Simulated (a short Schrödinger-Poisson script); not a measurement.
**MOS inversion layer, ZrO2 on p-type Si(111)**

System: MOS inversion layer, ZrO2 on p-type Si(111), at 400 K.

```tsv
layer	material	thickness (nm)	Na (cm⁻³)
1	ZrO2	8	-
2	Si	440	2.9e18
```

The device is made up for the run: typed textbook-type constants, with dimensions and the other settings drawn at random. ZrO2: permittivity 25, conduction-band edge (eV) 1.45, gap (eV) 5.7, electron mass (mₑ) 0.3. Si: permittivity 11.7, conduction-band edge (eV) 0, gap (eV) 1.124, Nv at 300 K (cm⁻³) 3.1e19.

Channel valleys (confinement mass, in-plane density-of-states mass, number): Δ6 0.258, 0.358, 6. At the gate the conduction-band edge of layer 1 lies 1.47 eV − eVg above the Fermi level of the channel; the field vanishes at the back. Gaps are held at their typed values at every temperature. Mesh 0.03 nm at interfaces.

Solved with a short Schrödinger-Poisson script written for these runs: 1D Poisson equation in equilibrium, electrons quantum, Hartree (BenDaniel-Duke, 12 states a valley, the channel's in-plane mass for all, wave functions ending at the dielectric), parabolic valleys, classical holes, full ionisation, no traps, pinning or gate leakage.

| Vg (V) | electrons (cm⁻²) | C (μF/cm²) | Δ6 E0 (meV) | Δ6 E1 (meV) |
|---|---|---|---|---|
| -0.05 | 2.46e6 | 0.502 | 564.1 | 706.2 |
| 0 | 7.00e6 | 0.489 | 527.9 | 674.1 |
| 0.05 | 2.02e7 | 0.478 | 491.4 | 641.4 |
| 0.1 | 5.89e7 | 0.467 | 454.4 | 608.2 |
| 0.15 | 1.73e8 | 0.457 | 417.2 | 574.6 |
| 0.2 | 5.15e8 | 0.448 | 379.6 | 540.5 |
| 0.25 | 1.54e9 | 0.442 | 341.8 | 506.0 |
| 0.3 | 4.63e9 | 0.442 | 303.8 | 471.3 |
| 0.35 | 1.39e10 | 0.459 | 265.9 | 436.6 |
| 0.4 | 4.07e10 | 0.521 | 228.9 | 402.5 |
| 0.45 | 1.11e11 | 0.672 | 194.2 | 370.8 |
| 0.5 | 2.63e11 | 0.918 | 164.4 | 343.6 |
| 0.55 | 5.21e11 | 1.18 | 140.7 | 322.5 |
| 0.6 | 8.73e11 | 1.39 | 122.6 | 306.9 |
| 0.65 | 1.30e12 | 1.54 | 108.8 | 295.4 |
| 0.7 | 1.77e12 | 1.65 | 97.8 | 286.6 |
| 0.75 | 2.28e12 | 1.72 | 88.8 | 279.8 |
| 0.8 | 2.81e12 | 1.78 | 81.2 | 274.4 |
| 0.85 | 3.36e12 | 1.83 | 74.7 | 270.0 |
| 0.9 | 3.93e12 | 1.86 | 69.0 | 266.3 |
| 0.95 | 4.51e12 | 1.89 | 63.9 | 263.2 |

Subbands count from the Fermi level.
